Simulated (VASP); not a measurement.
**AlN: stress against strain**

AlN (zinc blende, F-43m, 10.415 Å³/atom and stress up to 0.02 GPa in the relaxed cell, cube axes along x, y and z) under an equal strain ε along x and y, with z held. r2SCAN in VASP (plane waves, PAW), 600 eV, 12×12×12 Γ-centred mesh, Gaussian smearing 0.05 eV; ions are relaxed, or left where forces stay under 0.02 eV/Å, within the symmetry of each cell. Stress is positive for a compressed cell.

Here s stands for strain and y for stress xx.

| strain (%) | stress xx (GPa) |
|---|---|
| -3.00 | ? |
| -1.50 | 7.53 |
| -1.00 | 4.91 |
| -0.50 | 2.40 |
| 0.00 | -0.02 |
| 0.50 | -2.34 |
| 1.00 | -4.57 |
| 1.50 | -6.71 |

Task: Fit y against s with a straight line, and predict the withheld value at s = -3.00.

Result: Means: s 0, y 0.171. About the means, the sum of products is -33.210 and the sum of squares of s is 7.0000; the slope is their ratio. Least squares gives y = 0.171 - 4.7443·s. Residuals (row less fit): 0.243, -0.005, -0.143, -0.191, -0.139, 0.003, 0.235; standard error 0.195 (degrees of freedom: 5). The slope gives the elastic constants C11 + C12 = 474 ± 7 GPa (± standard error of the fit, which holds the terms cut off). At the withheld row, y = 0.171 - 4.7443 × (-3.0) = 14.404 GPa. The calculation gives 16.02 GPa, 1.616 GPa above the prediction (7.1 % of the range of y in the table). The row lies outside the fitted rows, so this is an extrapolation. From the scatter of the fitted rows alone, a prediction at this place has a standard error of 0.304 GPa, so the miss is 5.3 times that.

A polynomial of degree 2 through the 12 other runs of the series gives 15.94 there, so most of the miss is curvature that the fit leaves out. AlN is here a metastable form; wurtzite is the usual one. Rows are the converged runs of the series near zero and its far end, less any whose ions stayed unrelaxed beside relaxed ones; series whose fitted rows scatter by over a few per cent of the range, as at a crossing or softening among them, aren't shown in this form. Most that stay on the fit to the last digits aren't either.
